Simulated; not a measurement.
We consider white tin (β-Sn), described by PBE (PAW).

Run with plane-wave cutoff 520 eV, 20×20×20 k mesh, Fermi–Dirac smearing 0.05 eV, scalar-relativistic PAW data made under PBE.

Shape and atoms are relaxed at each volume.

Pressure at four volumes; x = ln(V/28.407 Å³). One pressure is withheld.

```
V (Å³/atom)        x  P (GPa)
-----------  -------  -------
27.271       -0.0408        ?
27.839       -0.0202     1.01
28.407        0.0000     0.00
29.544        0.0392    -1.70
```

Q: Pass a parabola P(x) through the three rows shown, estimate the bulk modulus and its pressure derivative near zero pressure, and predict the withheld pressure.

A: Slopes between the rows: (0.00 − (1.01))/(0.0000 − (-0.0202)) = -50.00 and (-1.70 − (0.00))/(0.0392 − (0.0000)) = -43.37 GPa. Their difference over the span 0.0594 is c = 6.63/0.0594 = 111.6 GPa, so P(x) = 1.01 + (-50.00)(x − (-0.0202)) + 111.6 (x − (-0.0202))(x − (0.0000)). At the middle row B = −dP/dx = −[-50.00 + 111.6 × 0.0202] = 47.7 GPa, and B′ = dB/dP = 2c/B = 4.7. At x = -0.0408 the parabola gives 2.13 GPa; the run gives 2.15 GPa. The Birch–Murnaghan fit to the energies at all volumes has B0 = 47.6 GPa and B′ = 4.9.

Measured, for comparison: bulk modulus 57.0 GPa (temperature not stated, not corrected to a static lattice; as tabulated in Chen et al. (2023), arXiv:2209.05059). Computed less measured: bulk modulus -16 %.

Spin–orbit coupling is not included.
